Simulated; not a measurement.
Defect migration in zinc-blende BN: Al-vacancy pair (Al on one host B site, one B site vacant), charge state -3. These are PBE, PAW (plane waves to 420 eV) values and carry that method's errors.

Cell of 64 host sites held at the relaxed PBE lattice; a 2×2×2 k-point mesh shifted by half a step; Fermi-Dirac width 0.01 eV, spin-restricted; finite-size errors left in. Static, classical nuclei. The charge state is imposed; whether it is stable for some Fermi level was not computed. Forms of the defect that were not tried may lie lower.

Barriers: single points on a 3×3×3 k-point mesh shifted by half a step at the bands' geometries.

A. one B atom jumps into the vacancy from a nearby B site (Al-vacancy distance between ideal sites 2.56 → 4.44 Å); the atom moves 2.44 Å along (0.48, 0.01, -0.47) of the unit cell; the moving atom starts with neighbours N at 1.47, 2 N at 1.59, N at 1.60 Å and ends with N at 1.45, N at 1.55, N at 1.60, N at 1.63 Å; saddle order not checked.
B. one B atom jumps into the vacancy from a nearby B site (Al-vacancy distance between ideal sites 2.56 Å throughout); the atom moves 2.54 Å along (0.50, 0.50, 0.00) of the unit cell; the moving atom starts with neighbours N at 1.43, N at 1.56, N at 1.61, N at 1.62 Å and ends with N at 1.43, N at 1.56, N at 1.61, N at 1.62 Å; saddle order not checked, on a symmetry element.

A band can be held on a symmetry element, so unchecked saddle points there may be too high.

### Question
Order them by forward barrier (lowest first) at the level PBE, PAW.

### Answer
A (2.95 eV), B (3.60 eV)
